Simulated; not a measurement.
Cost and result by functional for the adsorption energy of F on the 1x1 (001) (indexed on the two-atom tetragonal cell) surface of TiAl (cut with top plane Ti), one in a 2x2 cell, started at the site 'bridge Ti-Ti (span 2.8 Å)', in the program (plane waves, PAW). Single points on the PBE structure, on one kind of machine; costs are rough ratios of the slab run's core time (references not counted) to the cheapest single point. r2SCAN's cost holds its higher cutoff (500 against 420 eV). The yardstick is r2SCAN, the highest level run here, not a measurement.

Slab: 21 atoms, 7.9 Å thick at the start under the adsorbate (thin: gaps and levels are the slab's own); k 5x5x1, smearing 0.1 eV, dipole-corrected; 8 atoms held, the rest relaxed; symmetry of the start imposed; no spin, no spin-orbit, no U, no dispersion correction. At the end it is bonded to 2 Ti. In PBE it is, or lies within 0.03 eV of, the lowest of the starts that converged. These notes are the PBE run's. Adsorption energies are against ½ F2(g). A negative adsorption energy means that the adsorbate is more stable on the surface than in its reference.

| functional | relative cost | adsorption energy (eV) | less r2SCAN (eV) |
|---|---|---|---|
| RPBE | 1 | -4.83 | 0.59 |
| r2SCAN | 3 | -5.43 | 0.00 |
| PBE (the relaxed run's value) | – | -5.01 | 0.42 |

Of the other levels, PBE lies closest to r2SCAN (0.42 eV) and RPBE furthest (0.59 eV). Differences are of unrounded values. Closeness to the yardstick is no proof of accuracy.

The program is an electronic-structure code.
